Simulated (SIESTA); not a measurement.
Input and output of a self-consistent single point for La₂SeO₂ (P-3m1, 5 atoms in the cell) (SIESTA).

Computed with GGA PBEsol, numerical atomic orbitals DZP, PseudoDojo PBEsol standard norm-conserving potentials (rewritten from UPF to PSML) in SIESTA.

The change in words: lattice scaled by 0.98. Reference geometry:
```xyz
5
Lattice="4.0873 0.0000 0.0000 -2.0436 3.5397 0.0000 0.0000 0.0000 7.1638" Properties=species:S:1:pos:R:3 pbc="T T T"
La     2.0437     1.1799     5.0976
La     0.0000     2.3598     2.0662
Se     0.0000     0.0000     0.0000
O      2.0437     1.1799     2.6933
O      0.0000     2.3598     4.4705
```

Reference input (self-consistent single point, DFT, GGA PBEsol, numerical atomic orbitals DZP, PseudoDojo PBEsol standard norm-conserving potentials (rewritten from UPF to PSML)): XC.functional = GGA; XC.authors = PBEsol; potentials = PseudoDojo PBEsol standard; PAO.BasisSize = DZP; PAO.EnergyShift = 0.01 Ry; MeshCutoff = 300 Ry; kgrid.MonkhorstPack = 8 8 4; OccupationFunction = FD; ElectronicTemperature = 10 K; MaxSCFIterations = 150; SCF.Mixer.Method = Pulay; SCF.Mixer.Weight = 0.25. This run's input differs from it in these lines:

```diff
@@ -13,5 +13,5 @@
 %block LatticeVectors
-     4.087300000    0.000000000    0.000000000
-    -2.043650000    3.539706000    0.000000000
-     0.000000000    0.000000000    7.163840000
+     4.005554000    0.000000000    0.000000000
+    -2.002777000    3.468912000    0.000000000
+     0.000000000    0.000000000    7.020563000
 %endblock LatticeVectors
@@ -19,7 +19,7 @@
 %block AtomicCoordinatesAndAtomicSpecies
-     3.861942657    2.229689404    9.633153436  1
-    -0.000003862    4.459385497    3.904542165  1
+     3.784703803    2.185095692    9.440490098  1
+    -0.000003785    4.370197939    3.826451213  1
      0.000000000    0.000000000    0.000000000  2
-     3.861942657    2.229689404    5.089632038  3
-    -0.000003862    4.459385497    8.448063563  3
+     3.784703803    2.185095692    4.987839255  3
+    -0.000003785    4.370197939    8.279102056  3
 %endblock AtomicCoordinatesAndAtomicSpecies
```

Output (repeated stretches shortened):

```
        iscf     Eharris(eV)        E_KS(eV)     FreeEng(eV)     dDmax    Ef(eV) dHmax(eV)
   scf:    1    -6091.512851    -6104.633055    -6104.633055  1.695098 -5.898192 11.523776
   scf:    2    -6112.416432    -6110.211939    -6110.211939  0.132228 -4.253507  1.178125
   scf:    3    -6110.444854    -6110.357107    -6110.357107  0.033532 -4.294993  0.584544
   scf:    4    -6110.397319    -6110.380289    -6110.380289  0.023942 -4.396142  0.301333
   scf:    5    -6110.389598    -6110.385957    -6110.385957  0.028988 -4.613232  0.095386
   [... 3 lines left out ...]
   scf:    9    -6110.386507    -6110.386506    -6110.386506  0.000063 -4.620570  0.000435
   scf:   10    -6110.386506    -6110.386506    -6110.386506  0.000016 -4.620651  0.000325
   scf:   11    -6110.386506    -6110.386506    -6110.386506  0.000046 -4.620885  0.000013
   scf:   12    -6110.386506    -6110.386506    -6110.386506  0.000003 -4.620886  0.000008
SCF Convergence by DM+H criterion
max |DM_out - DM_in|         :     0.0000029176
max |H_out - H_in|      (eV) :     0.0000081552
SCF cycle converged after 12 iterations

Using DM_out to compute the final energy and forces

siesta: E_KS(eV) =            -6110.3865

siesta: E_KS - E_eggbox =     -6110.3865

siesta: Atomic forces (eV/Ang):
     1    0.000076   -0.000045    0.555792
     2   -0.000076    0.000045   -0.555792
     3    0.000000    0.000000    0.000000
     4    0.000003   -0.000003   -0.197939
     5   -0.000003    0.000003    0.197939
   Tot   -0.000000   -0.000000   -0.000000
   Max    0.555792
   Res    0.215433    sqrt( Sum f_i^2 / 3N )
   Max    0.555792    constrained

Stress tensor Voigt[x,y,z,yz,xz,xy] (kbar):      -68.32      -68.07      -80.74       -0.00        0.00        0.22
   [... lines left out ...]
siesta: FreeEng =     -6110.386506
   [... lines left out ...]
siesta:    -0.042640    0.000134    0.000000
siesta:     0.000134   -0.042485   -0.000000
siesta:     0.000000   -0.000000   -0.050396

siesta: Cell volume =         97.550121 Ang**3

siesta: Pressure (static):
siesta:                Solid            Molecule  Units
siesta:           0.00049200          0.00041771  Ry/Bohr**3
siesta:           0.04517362          0.03835281  eV/Ang**3
siesta:          72.37612228         61.44798046  kBar
```

The run converged in 12 iterations. Against the reference run the free energy rises by 24.5 meV/atom, the pressure goes from -0.39 to 7.24 GPa, the largest force goes from 0.091 to 0.556 eV/Å and the gap on the mesh goes from 2.121 to 2.092 eV.

The starting cell comes from a database of computed structures (which also holds hypothetical and non-ambient phases and stackings), without a prior relaxation at this level. For this run, on top of that: lattice scaled by 0.98. Values carry the incompleteness of an atom-centred basis. With a pressure of about 7 GPa the cell is away from its equilibrium volume at this level.

Cost on one core of a shared machine: roughly 60 s.
